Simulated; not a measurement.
YN (Fm-3m), r2SCAN with spin-orbit coupling, rigid bands run with an electronic-structure code. Band gap 0.56 eV, N_c = 1.31e19 cm⁻³ and N_v = 2.42e19 cm⁻³ at 300 K, conductivity masses of 0.227 mₑ (electrons) and 0.589 mₑ (holes). Take k_BT = 0.02585 eV.

**Question.** What thermal injection velocity √(2k_BT/πm) limits a ballistic channel?

**Answer.** 1.13e7 cm/s for electrons and 7.01e6 cm/s for holes, a ratio of √(m_h/m_e) = 1.61, for dilute carriers.

**Question.** Find the intrinsic carrier density and the intrinsic Fermi level.

**Answer.** n_i = √(N_c N_v) exp(−E_g/2k_BT) = 1.78e19 × exp(−10.83) = 3.5e14 cm⁻³. The level lies (k_BT/2) ln(N_v/N_c) = 8 meV from mid-gap (positive towards the conduction band). Each 0.1 eV added to the gap lowers n_i by a factor of 6.9.

**Question.** A film of it is 3 nm thick. Estimate the confinement energies in an infinite well.

**Answer.** ħ²π²/(2m t²) = 0.376 eV·nm²/(m/mₑ × t²) gives 184 meV for electrons and 70.9 meV for holes, so the gap would widen to about 0.81 eV. Finite barriers and nonparabolic bands lower this, and with several valleys or bands the heaviest mass along the normal sets the lowest level, not this average.

Rigid bands with the computed gap; masses take one relaxation time for all states.
